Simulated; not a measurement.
# Mg(Se,Te): Mg2SeTe

A 16-atom cell of Mg(Se,Te) started in the zinc blende structure, site fractions Se 0.500, Te 0.500, short-range order -0.17 among the nearest mixed sites of the first mixed sublattice (0 is random, a negative value favours unlike neighbours), space group Ima2 at the end, an ordered arrangement that its symmetry holds.

The mixing enthalpy is taken against the end members in the zinc blende type (which need not be the stable form of MgSe and MgTe), relaxed in the same cell and mesh.

Level of theory: PBE (plane waves to 420 eV, PAW). No spin–orbit coupling; with elements this heavy it can move edges by tenths of an eV. Its k-point mesh 4×4×4, Fermi–Dirac width 0.01 eV.

- volume per atom = 30.52 Å³
- Mg–Te bonds (within 1.22 times the sum of covalent radii) = 2.782 Å on average, from 2.763 to 2.810 (16)
- Mg–Se bonds (within 1.22 times the sum of covalent radii) = 2.636 Å on average, from 2.598 to 2.664 (16)
- mixing enthalpy per site of the mixed sublattice = 43 meV
- departure of the mean lattice parameter from Vegard's line = under 0.15 %, inside the noise of the relaxations
- PBE gap over the mesh and listed points off it = 1.80 eV

```xyz
16
Lattice="-0.0030 6.2582 6.2461 6.2431 0.0000 6.2431 6.2461 6.2582 -0.0030" Properties=species:S:1:pos:R:3 pbc="T T T"
Mg     0.1454    -0.0028     0.0107
Mg     3.0655     3.0524    -0.0590
Mg     2.9762    -0.0028     3.1109
Mg     6.3227     3.2092     3.1981
Mg     0.0560     3.0524     3.1805
Mg     3.1322     6.2554     3.2669
Mg     3.0419     3.2092     6.1665
Mg     6.2324     6.2554     6.0977
Se     1.5608     1.5748     1.5608
Te     4.6764     4.6974     1.5518
Te     4.6823     1.5474     4.6823
Se     7.8277     4.6990     4.7031
Se     1.5370     4.6990     4.6615
Se     4.6823     7.8331     4.6823
Te     4.6882     4.6974     7.8128
Te     7.8038     7.8056     7.8038
```
